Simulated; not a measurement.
Consider a (110) superlattice of 13 layers of AlAs and 3 of GaAs (both in the zinc blende type), in-plane lattice that of InP; the cell holds Al13As16Ga3.

Levels used, each named beside its values: PBE (plane waves to 420 eV, PAW); HSE06 (plane waves to 420 eV, PAW). Geometries and values that name no level are of the first. Spin–orbit coupling is left out; PBE gaps are too small against experiment. The two in-plane strains of each bulk crystal should be equal, as both it and InP are cubic; their small difference is numerical, from an InP cell that relaxed slightly off cubic. Its k-point mesh 7×5×1, Fermi–Dirac width 0.01 eV. HSE06 ran on meshes of its own (4×3×1); its edges and gaps are taken over the mesh and over extra points off it, mostly where PBE has its edges.

Problem. Predict its period and gap.

Solution. period: 31.82 Å
in-plane lattice vector: 4.215 Å
strain of bulk AlAs held on this lattice, in plane and along the normal: +4.05 and +3.97 %, then -1.87 %
strain of bulk GaAs held on this lattice, in plane and along the normal: +3.74 and +3.66 %, then -1.51 %
PBE gap of the superlattice over the mesh and listed points off it: 0.61 eV
HSE06 gap of the superlattice over the mesh and listed points off it: 1.35 eV
